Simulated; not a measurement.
Take MgSe in the rock salt structure (space group Fm-3m, No. 225) as the base.

```
MgSe
1.0
    0.00000     2.75420     2.75420
    2.75420     0.00000     2.75420
    2.75420     2.75420     0.00000
Se Mg
1 1
Direct
  0.00000   0.00000   0.00000
  0.50000   0.50000   0.50000
```

The other end (x = 1) is MgO in the rock salt structure (space group Fm-3m, No. 225): 9.62 Å³/atom, gap 4.46 eV.

Computed with PBE (PAW; 420 eV plane waves; no SOC).

Before the change:

```
Item       Result
--------  -------
Band gap  1.77 eV
```

Modification: a fraction x = 0.333 of the Se sites is given to O, ordered in a cell of 6 atoms (starting symmetry Immm) and fully relaxed.

Tabulated Pauling electronegativity and covalent radius: Se 2.55, 1.20 Å; O 3.44, 0.66 Å.

Starting cell:

```xyz
6
Lattice="0.0000 -2.5781 -2.5781 -5.1562 0.0000 0.0000 2.5781 5.1562 -2.5781" Properties=species:S:1:pos:R:3 pbc="T T T"
Se     0.0000     0.0000     0.0000
O      0.0000     2.5781    -2.5781
Se    -2.5781     0.0000    -2.5781
Mg     0.0000     5.1562    -2.5781
Mg    -2.5781     2.5781    -2.5781
Mg     0.0000     0.0000    -2.5781
```

Task: How does this affect the mixing energy?

Result: The mixing energy amounts to +0.251 eV/atom.

Task: How does this affect the band gap?

Result: The band gap decreases by 0.85 eV, from 1.77 eV to 0.92 eV.

Each cell is one ordered arrangement of few atoms, which overstates ordering effects compared with a random alloy. No phonon test of stability was made.
